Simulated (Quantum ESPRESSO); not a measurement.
Output of a Quantum ESPRESSO run (abridged):

```
     Message from routine setup:
     using ibrav=0 with symmetry is DISCOURAGED, use correct ibrav instead
     G-vector sticks info
     --------------------
     sticks:   dense  smooth     PW     G-vecs:    dense   smooth      PW
     Sum         909     731    255                18863    13533    2871

     bravais-lattice index     =            0
     lattice parameter (alat)  =      10.5901  a.u.
     unit-cell volume          =     395.7193 (a.u.)^3
     number of atoms/cell      =            6
     number of atomic types    =            2
     number of electrons       =        30.00
     number of Kohn-Sham states=           19
     kinetic-energy cutoff     =      40.0000  Ry
     charge density cutoff     =     200.0000  Ry
     scf convergence threshold =      1.0E-08
     mixing beta               =       0.4000
     number of iterations used =            8  plain     mixing
     Exchange-correlation= SLA  PW   PSX  PSC
                           (   1   4  10   8   0   0   0)

     crystal axes: (cart. coord. in units of alat)
               a(1) = (   0.265551  -0.964097   0.000000 )
               a(2) = (   0.265551   0.964097   0.000000 )
               a(3) = (   0.000000   0.000000   0.650711 )

     reciprocal axes: (cart. coord. in units 2 pi/alat)
               b(1) = (  1.882875 -0.518620  0.000000 )
               b(2) = (  1.882875  0.518620 -0.000000 )
               b(3) = ( -0.000000  0.000000  1.536780 )

     ./al_pbesol_v1.uspp.F.UPF
     Pseudo is Ultrasoft + core correction, Zval =  3.0
     Using radial grid of  893 points,  3 beta functions with:
     Q(r) pseudized with  8 coefficients,  rinner =    0.900   0.900   0.900
                                                       0.900   0.900

     ./o_pbesol_v1.2.uspp.F.UPF
     Pseudo is Ultrasoft + core correction, Zval =  6.0
     Using radial grid of  737 points,  5 beta functions with:
     Q(r) pseudized with  8 coefficients,  rinner =    0.900   0.900   0.900
                                                       0.900   0.900

     atomic species   valence    mass     pseudopotential
     Al                3.00    26.98150     Al( 1.00)
     O                 6.00    15.99900     O ( 1.00)

      8 Sym. Ops., with inversion, found ( 4 have fractional translation)

   Cartesian axes

     site n.     atom                  positions (alat units)
         1        Al     tau(   1) = (   0.2655514   0.3241872   0.1626778  )
         2        Al     tau(   2) = (   0.2655514  -0.3241872   0.4880333  )
         3        O      tau(   3) = (   0.2655514  -0.3968608   0.1626778  )
         4        O      tau(   4) = (   0.2655514   0.3968608   0.4880333  )
         5        O      tau(   5) = (   0.2655514  -0.8463419   0.1626778  )
         6        O      tau(   6) = (   0.2655514   0.8463419   0.4880333  )

     number of k points=   100  Fermi-Dirac smearing, width (Ry)=  0.0073

     Number of k-points >= 100: set verbosity='high' to print them.

     Dense  grid:    18863 G-vectors     FFT dimensions: (  48,  48,  32)

     Smooth grid:    13533 G-vectors     FFT dimensions: (  45,  45,  30)

     Initial potential from superposition of free atoms

     starting charge      29.9953, renormalised to      30.0000

     Self-consistent Calculation

     iteration #  1     ecut=    40.00 Ry     beta= 0.40
     Davidson diagonalization with overlap
     ethr =  1.00E-02,  avg # of iterations =  2.8

     total energy              =    -142.38701799 Ry
     estimated scf accuracy    <       0.84748851 Ry

     iteration #  2     ecut=    40.00 Ry     beta= 0.40
     Davidson diagonalization with overlap
     ethr =  2.82E-03,  avg # of iterations =  2.1

     total energy              =    -142.46393286 Ry
     estimated scf accuracy    <       0.36380891 Ry

     iteration #  3     ecut=    40.00 Ry     beta= 0.40
     Davidson diagonalization with overlap
     ethr =  1.21E-03,  avg # of iterations =  2.1

     total energy              =    -142.57163935 Ry
     estimated scf accuracy    <       0.13872156 Ry

   [... 8 blocks of this kind left out ...]

     iteration # 12     ecut=    40.00 Ry     beta= 0.40
     Davidson diagonalization with overlap
     ethr =  3.86E-11,  avg # of iterations =  2.0

     total energy              =    -142.57493944 Ry
     estimated scf accuracy    <       0.00000002 Ry

     iteration # 13     ecut=    40.00 Ry     beta= 0.40
     Davidson diagonalization with overlap
     ethr =  3.86E-11,  avg # of iterations =  1.0

     End of self-consistent calculation

     Number of k-points >= 100: set verbosity='high' to print the bands.

     the Fermi energy is     5.4777 ev

!    total energy              =    -142.57493944 Ry
     estimated scf accuracy    <          6.5E-10 Ry
     smearing contrib. (-TS)   =      -0.01040065 Ry
     internal energy E=F+TS    =    -142.56453879 Ry

     The total energy is F=E-TS. E is the sum of the following terms:
     one-electron contribution =     -36.00557147 Ry
     hartree contribution      =      37.18147733 Ry
     xc contribution           =     -37.45492054 Ry
     ewald contribution        =    -106.28552411 Ry

     convergence has been achieved in  13 iterations

     Forces acting on atoms (cartesian axes, Ry/au):

     atom    1 type  1   force =     0.00000000   -0.00751643    0.00000000
     atom    2 type  1   force =     0.00000000    0.00751643    0.00000000
     atom    3 type  2   force =    -0.00000000   -0.00062768   -0.00000000
     atom    4 type  2   force =     0.00000000    0.00062768   -0.00000000
     atom    5 type  2   force =    -0.00000000   -0.02283329    0.00000000
     atom    6 type  2   force =    -0.00000000    0.02283329    0.00000000

     Total force =     0.034007     Total SCF correction =     0.000049

          total   stress  (Ry/bohr**3)                   (kbar)     P=      -51.91
  -0.00038602  -0.00000000   0.00000000          -56.79       -0.00        0.00
  -0.00000000  -0.00041471   0.00000000           -0.00      -61.01        0.00
   0.00000000   0.00000000  -0.00025796            0.00        0.00      -37.95

   JOB DONE.
```

Task: Reconstruct the input of this run.

Result: Other spellings and defaults could give the same log, and not every line can be read from it. The input that was run (DFT, PBEsol, plane waves, GBRV 1.5 ultrasoft (PBESOL) pseudopotentials):

```fortran
&control
    calculation = 'scf'
    prefix = 'scf'
    outdir = './out'
    pseudo_dir = './'
    tprnfor = .true.
    tstress = .true.
/
&system
    ibrav = 0
    nat = 6
    ntyp = 2
    ecutwfc = 40
    ecutrho = 200
    occupations = 'smearing'
    smearing = 'fermi-dirac'
    degauss = 0.0073499
/
&electrons
    conv_thr = 1.0d-8
    mixing_beta = 0.4
/
ATOMIC_SPECIES
Al    26.9815  al_pbesol_v1.uspp.F.UPF
O     15.9990  o_pbesol_v1.2.uspp.F.UPF
CELL_PARAMETERS angstrom
   1.4881600000    -5.4028350000     0.0000000000
   1.4881600000     5.4028350000     0.0000000000
   0.0000000000     0.0000000000     3.6466100000
ATOMIC_POSITIONS alat
Al    0.2655513574    0.3241871615    0.1626777758
Al    0.2655513574   -0.3241871615    0.4880333274
O     0.2655513574   -0.3968607719    0.1626777758
O     0.2655513574    0.3968607719    0.4880333274
O     0.2655513574   -0.8463419426    0.1626777758
O     0.2655513574    0.8463419426    0.4880333274
K_POINTS automatic
9 9 7  1 1 1
```

The starting cell comes from a database of computed structures (which also holds hypothetical and non-ambient phases and stackings), without a prior relaxation at this level. With a pressure of about -5 GPa the cell is away from its equilibrium volume at this level. The run gives no clean gap (levels at the Fermi energy touch, overlap or are partly filled at this smearing), which alone does not show that the compound is a metal. The run is not spin-polarised, though AlO2 has an odd number of electrons per formula unit: the oxygen states are left partly empty and could carry moments, which were not tried here and could change the energy and the gap.
